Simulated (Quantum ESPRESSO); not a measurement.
Input and output of a self-consistent single point for a (100) slab of LiI (cut from a parent of space group no. 225; 4 atoms in the cell) (Quantum ESPRESSO).

Method of the run: PBE, PseudoDojo standard norm-conserving (PBE) pseudopotentials (plane waves; Quantum ESPRESSO).

The change in words: vacuum of 6 angstrom (first run: 14 Å); tstress: true → default; tefield: default → true; dipfield: default → true; edir: default → 3; emaxpos: default → 0.97; eopreg: default → 0.05; and 1 further keys. Reference geometry:
```xyz
4
Lattice="4.2781 0.0000 0.0000 -4.2781 4.2781 0.0000 0.0000 0.0000 17.0250" Properties=species:S:1:pos:R:3 pbc="T T T"
I      0.0000     0.0000     7.0000
I     -2.1390     2.1390    10.0250
Li     0.0000     0.0000    10.0250
Li    -2.1390     2.1390     7.0000
```

Reference input (self-consistent single point, DFT, PBE, plane waves, PseudoDojo standard norm-conserving (PBE) pseudopotentials): ecutwfc = 75 Ry; occupations = smearing; smearing = fd; degauss = 0.0036749 Ry; mixing_mode = local-TF; potentials = {I: I.upf, Li: Li.upf}; K_POINTS = automatic 4 4 1 0 0 0; conv_thr = 1e-08 Ry; mixing_beta = 0.2. This run's input differs from it in these lines:

```diff
@@ -6,3 +6,4 @@
  tprnfor = .true.
- tstress = .true.
+ tefield = .true.
+ dipfield = .true.
 /
@@ -16,2 +17,6 @@
  degauss = 0.0036749
+ edir = 3
+ emaxpos = 0.970
+ eopreg = 0.05
+ eamp = 0.0
 /
@@ -28,8 +33,8 @@
   -4.2780670000     4.2780670000     0.0000000000
-   0.0000000000     0.0000000000    17.0250130000
+   0.0000000000     0.0000000000     9.0250040000
 ATOMIC_POSITIONS angstrom
-I     0.0000000000    0.0000000000    7.0000043451
-I    -2.1390335000    2.1390335000   10.0250086549
-Li    0.0000000000    0.0000000000   10.0250086549
-Li   -2.1390335000    2.1390335000    7.0000043451
+I     0.0000000000    0.0000000000    3.0000015796
+I     2.1390335000    2.1390335000    6.0250024204
+Li    0.0000000000    0.0000000000    6.0250024204
+Li    2.1390335000    2.1390335000    3.0000015796
 K_POINTS automatic
```

The program printed (abridged):

```
     Self-consistent Calculation

     iteration #  1     ecut=    75.00 Ry     beta= 0.20

     Threshold (ethr) on eigenvalues was too large:
     Diagonalizing with lowered threshold

     Adding external electric field

     Computed dipole along edir(3) :
        Dipole                0.0386 Ry au,          0.0980 Debye
        Dipole field          0.0004 Ry au,

        Potential amp.       -0.0141 Ry
        Total length         16.2020 bohr

     total energy              =     -80.91258821 Ry
     estimated scf accuracy    <       0.04943393 Ry

     iteration #  2     ecut=    75.00 Ry     beta= 0.20

   [... lines left out ...]
        Dipole                0.0075 Ry au,          0.0191 Debye
        Dipole field          0.0001 Ry au,

        Potential amp.       -0.0028 Ry
        Total length         16.2020 bohr

     total energy              =     -80.90470677 Ry
     estimated scf accuracy    <       0.00000004 Ry

     iteration # 14     ecut=    75.00 Ry     beta= 0.20

     Adding external electric field

     Computed dipole along edir(3) :
        Dipole                0.0074 Ry au,          0.0189 Debye
        Dipole field          0.0001 Ry au,

        Potential amp.       -0.0027 Ry
        Total length         16.2020 bohr
     End of self-consistent calculation

     the Fermi energy is     1.8177 ev

!    total energy              =     -80.90470678 Ry
     estimated scf accuracy    <          3.7E-09 Ry
     smearing contrib. (-TS)   =      -0.00000000 Ry
     internal energy E=F+TS    =     -80.90470678 Ry

     electric field correction =       0.00000063 Ry

     convergence has been achieved in  14 iterations

     Forces acting on atoms (cartesian axes, Ry/au):

     atom    1 type  1   force =     0.00000021    0.00000028   -0.00643128
     atom    2 type  1   force =    -0.00000006   -0.00000063    0.00662436
     atom    3 type  2   force =    -0.00000004    0.00000017   -0.01120605
     atom    4 type  2   force =    -0.00000012    0.00000018    0.01101296

     Total force =     0.018224     Total SCF correction =     0.000104

   JOB DONE.
```

The run converged in 14 iterations. Against the reference run the free energy falls by 3.6 meV/atom, the largest force hardly changes (0.296 to 0.288 eV/Å) and the gap on the mesh goes from 4.024 to 3.745 eV.

The starting cell has typed, rounded lattice constants, without a prior relaxation at this level. The slab is cut from that crystal, and its faces are unrelaxed. Its lattice was rescaled by up to half a per cent. Spin-orbit coupling is off. Spin polarisation is off, though cut faces can carry moments; a gap of a slab can lie between surface states.

Cost on one core of a shared machine: roughly 2 min.
